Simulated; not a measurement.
## epsilon TaN: the defect B on the Ta site (B_Ta)

The numbers are results of PBE, PAW (plane waves to 420 eV), not measurements. Cell and caveats: 72-site cell; 4×4×4 Γ-centred k-points; start: the Ta(1) site; no spin–orbit coupling; energies good to tenths of an eV; the relaxation kept the symmetry of the starting site; flagged in the runs: a host that isn't quite at rest in this cell.

Neighbours after relaxation, in Å: of the B atom: N 1.59, N 1.59, N 1.59, Ta 3.01, Ta 3.01.

Formation energies E_f are those of the neutral cell. Chemical conditions: N-richest allowed (Δμ(Ta) = -1.66 eV, Δμ(B) = -1.84 eV, bounded by Ta3N5 (Cmcm), bulk hexagonal BN (AA'); only phases computed here count, gases as isolated molecules at 0 K); Ta-richest allowed (Δμ(Ta) = -0.41 eV, Δμ(B) = -0.59 eV, bounded by Ta2N (P-31m), bulk hexagonal BN (AA'); only phases computed here count, gases as isolated molecules at 0 K). Reference phases: B: alpha boron, Ta: bcc Ta.

| charge | moment (μB) | point group | largest move off a lattice site (Å) | E_f, N-richest allowed (eV) | E_f, Ta-richest allowed (eV) |
|---|---|---|---|---|---|
| 0 | not spin-polarised | D3h | 0.46 | 4.22 | 4.22 |

Point groups are those of the whole cell at tolerances of 0.03 and 0.1 Å ("near" where only the looser one holds); none is given for unsettled states.

Flagged in the runs: a host that isn't quite at rest in this cell.

All states together cost very roughly 60 core-minutes.
